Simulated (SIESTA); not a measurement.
**Convergence test for Sb2S3 (Pnma, 20 atoms in the cell)**

```
CELL_PARAMETERS angstrom
     11.67858     0.00000     0.00000
      0.00000     3.80513     0.00000
      0.00000     0.00000    11.25006
ATOMIC_POSITIONS crystal
  Sb 0.85735 0.75000 0.46558
  Sb 0.14265 0.25000 0.53442
  Sb 0.64265 0.25000 0.96558
  Sb 0.35735 0.75000 0.03442
  Sb 0.96694 0.25000 0.17308
  Sb 0.03306 0.75000 0.82692
  Sb 0.53306 0.75000 0.67308
  Sb 0.46694 0.25000 0.32692
  S  0.87593 0.75000 0.06147
  S  0.12407 0.25000 0.93853
  S  0.62407 0.25000 0.56147
  S  0.37593 0.75000 0.43853
  S  0.04854 0.75000 0.37923
  S  0.95146 0.25000 0.62077
  S  0.45146 0.25000 0.87923
  S  0.54854 0.75000 0.12077
  S  0.30025 0.25000 0.18855
  S  0.69975 0.75000 0.81145
  S  0.19975 0.75000 0.68855
  S  0.80025 0.25000 0.31145
```

Computed with GGA PBE, numerical atomic orbitals TZP, PseudoDojo PBE standard norm-conserving potentials (rewritten from UPF to PSML) in SIESTA.

The starting cell comes from a database of computed structures (which also holds hypothetical and non-ambient phases and stackings), without a prior relaxation at this level. Its lattice was rescaled by a random factor within 2.5 % of one. Spin-orbit coupling is off. Values carry the incompleteness of an atom-centred basis. In the base run, with a pressure of about 4 GPa the cell is away from its equilibrium volume at this level. In the base run, forces exceed 1 eV/Å.

Held fixed: XC.functional = GGA; XC.authors = PBE; potentials = PseudoDojo PBE standard; PAO.BasisSize = TZP; PAO.EnergyShift = 0.01 Ry; MeshCutoff = 400 Ry; OccupationFunction = MP; OccupationMPOrder = 0; ElectronicTemperature = 10 meV; MaxSCFIterations = 150; SCF.Mixer.Method = Pulay; SCF.Mixer.Weight = 0.25; SCF.Mixer.History = 8; SCF.DM.Tolerance = 1.0E-05.

One setting was refined from run 1 to run 14; energies are per atom, relative to the last run.

```json
[
 {"run": "1", "ΔF (meV/atom)": "1303.5", "pressure (GPa)": "14.44", "largest force (eV/Å)": "1.075", "gap on the mesh (eV)": "–", "k-points": "1", "iterations": "13"},
 {"run": "2", "ΔF (meV/atom)": "88.5", "pressure (GPa)": "5.07", "largest force (eV/Å)": "0.948", "gap on the mesh (eV)": "–", "k-points": "2", "iterations": "12"},
 {"run": "3", "ΔF (meV/atom)": "5.9", "pressure (GPa)": "4.02", "largest force (eV/Å)": "1.000", "gap on the mesh (eV)": "–", "k-points": "2", "iterations": "12"},
 {"run": "4", "ΔF (meV/atom)": "0.88", "pressure (GPa)": "4.05", "largest force (eV/Å)": "1.079", "gap on the mesh (eV)": "1.280", "k-points": "6", "iterations": "13"},
 {"run": "5", "ΔF (meV/atom)": "-1.62", "pressure (GPa)": "3.96", "largest force (eV/Å)": "1.112", "gap on the mesh (eV)": "1.283", "k-points": "12", "iterations": "13"},
 {"run": "6", "ΔF (meV/atom)": "-0.38", "pressure (GPa)": "4.00", "largest force (eV/Å)": "1.131", "gap on the mesh (eV)": "1.279", "k-points": "12", "iterations": "13"},
 {"run": "7", "ΔF (meV/atom)": "0.03", "pressure (GPa)": "4.02", "largest force (eV/Å)": "1.137", "gap on the mesh (eV)": "1.278", "k-points": "16", "iterations": "13"},
 {"run": "8", "ΔF (meV/atom)": "0.09", "pressure (GPa)": "4.02", "largest force (eV/Å)": "1.140", "gap on the mesh (eV)": "1.306", "k-points": "32", "iterations": "13"},
 {"run": "9", "ΔF (meV/atom)": "0.09", "pressure (GPa)": "4.03", "largest force (eV/Å)": "1.140", "gap on the mesh (eV)": "1.306", "k-points": "41", "iterations": "13"},
 {"run": "10", "ΔF (meV/atom)": "0.02", "pressure (GPa)": "4.03", "largest force (eV/Å)": "1.140", "gap on the mesh (eV)": "1.277", "k-points": "68", "iterations": "13"},
 {"run": "11", "ΔF (meV/atom)": "0.00", "pressure (GPa)": "4.03", "largest force (eV/Å)": "1.140", "gap on the mesh (eV)": "1.277", "k-points": "108", "iterations": "13"},
 {"run": "12", "ΔF (meV/atom)": "0.00", "pressure (GPa)": "4.03", "largest force (eV/Å)": "1.140", "gap on the mesh (eV)": "1.286", "k-points": "188", "iterations": "13"},
 {"run": "13", "ΔF (meV/atom)": "0.00", "pressure (GPa)": "4.03", "largest force (eV/Å)": "1.140", "gap on the mesh (eV)": "1.276", "k-points": "312", "iterations": "13"},
 {"run": "14", "ΔF (meV/atom)": "0.00", "pressure (GPa)": "4.03", "largest force (eV/Å)": "1.140", "gap on the mesh (eV)": "1.279", "k-points": "515", "iterations": "13"}
]
```

The swept keyword is kgrid.MonkhorstPack, over 1 1 1, 1 2 1, 1 3 1, 1 4 2, 2 4 2, 2 5 2, 2 6 2, 3 7 3, 3 8 3, 3 10 4, 4 12 4, 5 14 5, 6 17 6, 7 21 7.
